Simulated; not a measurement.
A geometry from early in the relaxation of a constructed model of the (0001) surface of hcp Ti, a layer of Si in place of the third plane (bottom of the slab: a bare face, its two planes held).

```xyz
6
Lattice="2.9386 0.0000 0.0000 -1.4693 2.5449 0.0000 0.0000 0.0000 27.5000" Properties=species:S:1:pos:R:3 pbc="T T T"
Ti     1.4693     0.8483     8.2296
Ti     0.0000     1.6966    10.5554
Ti     1.4693     0.8483    12.8811
Si     0.0000     1.6966    14.9129
Ti     1.4693     0.8483    16.9446
Ti     0.0000     1.6966    19.2704
```

Set-up: 6 atoms, 11.0 Å thick at the start; mesh 15x15x1; 0.1 eV smearing; dipole correction on; one frame; start symmetry kept, larger cells not searched; no spin, no spin-orbit, no U.

Problem. Which of the free atoms feel forces over three tenths of the largest in PBE, and what are they? Held atoms (counted from 1): 1, 2.

Solution. 

```json
[
 {"atom": "Ti5", "Fx (eV/Å)": "0.00", "Fy": "0.00", "Fz": "0.82"},
 {"atom": "Ti6", "Fx (eV/Å)": "0.00", "Fy": "0.00", "Fz": "-0.46"},
 {"atom": "Ti3", "Fx (eV/Å)": "0.00", "Fy": "0.00", "Fz": "-0.28"}
]
```
